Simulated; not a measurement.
# AlNi₃ in the Cu3Au type structure (space group Pm-3m, No. 221; weakly magnetic (sensitive to the mesh))

```cif
data_AlNi3
_chemical_formula_sum 'Al1 Ni3'
_space_group_name_H-M_alt 'Pm-3m'
_space_group_IT_number 221
_space_group_name_Hall '-P 4 2 3'
_cell_length_a 3.56683
_cell_length_b 3.56683
_cell_length_c 3.56683
_cell_angle_alpha 90.000
_cell_angle_beta 90.000
_cell_angle_gamma 90.000
loop_
_atom_site_label
_atom_site_type_symbol
_atom_site_symmetry_multiplicity
_atom_site_Wyckoff_symbol
_atom_site_fract_x
_atom_site_fract_y
_atom_site_fract_z
_atom_site_occupancy
Al1 Al 1 a 0.00000 0.00000 0.00000 1
Ni1 Ni 3 c 0.00000 0.50000 0.50000 1
```

Level of theory: PBE, PAW, cutoff 420 eV, no spin-orbit coupling. k-mesh 13×13×13 (Γ-centred); smearing 0.05 eV (Fermi–Dirac).

```yaml
volume_per_atom: 11.34 Å³
density: 7.43 g/cm³
band_gap: zero
magnetic_state: weakly magnetic (sensitive to the mesh)
total_energy: -4514.598 eV/atom (σ→0; compares only within this code and set-up)
```

The magnetic state is the one reached from the starting moments; the real material's order can differ, and small cells can't hold many antiferromagnetic ones. No phonon test of stability was made.
